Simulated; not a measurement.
The reference is HfO2 (space group P4_2/nmc, No. 137; a = 3.567 Å, c = 5.166 Å).

Perturbation: a fraction x = 0.5 of the Hf sites is given to Zr, ordered in a cell of 6 atoms (starting symmetry P-4m2) and fully relaxed.

The other end (x = 1) is ZrO2 (space group P4_2/nmc, No. 137): 11.09 Å³/atom, gap 4.00 eV; this end may not be an ambient phase.

Levels (PAW): PBEsol (420 eV, without spin-orbit coupling); PBEsol+SOC (420 eV, with spin-orbit coupling).

The geometry is relaxed with PBEsol.

| Property | Result |
|---|---|
| PBEsol electron mass | 2.3 mₑ along c, 0.61 mₑ across (at Γ) |
| PBEsol pressure | -0.01 GPa |
| PBEsol band gap | 4.22 eV |
| PBEsol gap character | indirect, A → Γ |

Question: Predict the electron mass, pressure, band gap and gap character from PBEsol+SOC.

Answer: The electron mass is still 2.3 mₑ along c, 0.61 mₑ across (at Γ); the pressure falls by 0.142 GPa, from -0.01 GPa to -0.16 GPa; the band gap stays 4.22 eV; the gap character (in this cell's own zone, which can be folded) stays indirect, A → Γ.

Single points use the geometry relaxed with PBEsol. Differences between runs with and without spin-orbit coupling are approximate. Each cell is one ordered arrangement of few atoms, which overstates ordering effects compared with a random alloy. Spin-orbit coupling, missing from the scalar runs, can matter with Hf. Masses are band curvatures over ±0.01 Å⁻¹ around the edge. No phonon test of stability was made. This is not the structure that HfO2 has at room temperature and ambient pressure. This is not the structure that ZrO2 has at room temperature and ambient pressure. Labels are those of the standard path for the cell's own space group.
